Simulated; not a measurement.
The parent structure is an 8-atom supercell of CdSe in the wurtzite structure (space group P6_3mc, No. 186) at its relaxed geometry.

```yaml
crystal:
  lattice:
    - [6.45308, -3.72569, 0.00000]
    - [2.15103, 3.72569, 0.00000]
    - [0.00000, 0.00000, 7.02135]
  atoms:
    - { symbol: Cd, position: [0.16667, 0.50000, 0.00046] }
    - { symbol: Cd, position: [0.66667, 0.00000, 0.00046] }
    - { symbol: Cd, position: [0.83333, 0.50000, 0.50046] }
    - { symbol: Cd, position: [0.33333, 0.00000, 0.50046] }
    - { symbol: Se, position: [0.16667, 0.50000, 0.62474] }
    - { symbol: Se, position: [0.66667, 0.00000, 0.62474] }
    - { symbol: Se, position: [0.83333, 0.50000, 0.12474] }
    - { symbol: Se, position: [0.33333, 0.00000, 0.12474] }
```

Calculations: DFT with PBEsol, PAW potentials and a 420 eV plane-wave cutoff, no spin-orbit coupling, earlier PAW set.

For the base:

```
Item       Result
--------  -------
Pressure  0.0 GPa
```

Now apply this change: one H atom is added in an open site, starting 2.75 Å from the nearest host atom, atoms relaxed at fixed cell, starting from a slightly rattled geometry.

### Question
Estimate the effect on the pressure, final site of the added atom and largest displacement of a host atom from its site in the perfect cell.

### Answer
The pressure goes from zero to 0.2 GPa; the final site of the added atom amounts to 1 Cd at 1.96 Å; the largest displacement of a host atom from its site in the perfect cell comes out as 0.35 Å.

The H site is the local minimum reached from this start, and another site may lie lower in energy. The cell is small, so the values are those of an ordered compound at a high defect concentration; dilute-limit values will differ. The mesh was chosen for an insulator and is coarse for the gapless case. The defect cell is spin-polarised and ends with 1.0 μB.
